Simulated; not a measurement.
## CdI2, thickness series

Take CdI2 in the CdI2 type structure (space group P-3m1, No. 164; a = 4.153 Å, c = 6.554 Å; layered, stacked along the Cartesian z axis) as the base.

Free-standing slabs (3 atom(s) a layer) normal to the stacking axis with 15 Å of vacuum; in-plane cell relaxed.

Computed with PBEsol-D3(BJ) (plane waves to 420 eV, PAW, spin-orbit coupling left out), earlier PAW set.

| case | band gap | in-plane lattice parameter a | smallest direct gap |
|---|---|---|---|
| base | 2.17 eV | 7.847 bohr | 2.56 eV |
| 2 layers | 2.27 eV | 7.847 bohr | 2.48 eV |
| 3 layers | 2.26 eV | 7.848 bohr | 2.44 eV |
| 4 layers | 2.24 eV | 7.846 bohr | 2.40 eV |

Spin-orbit coupling, missing from the scalar runs, can matter with I. Whether these cells are dynamically stable was not tested.

The program is a quantum-chemistry and plane-wave code.
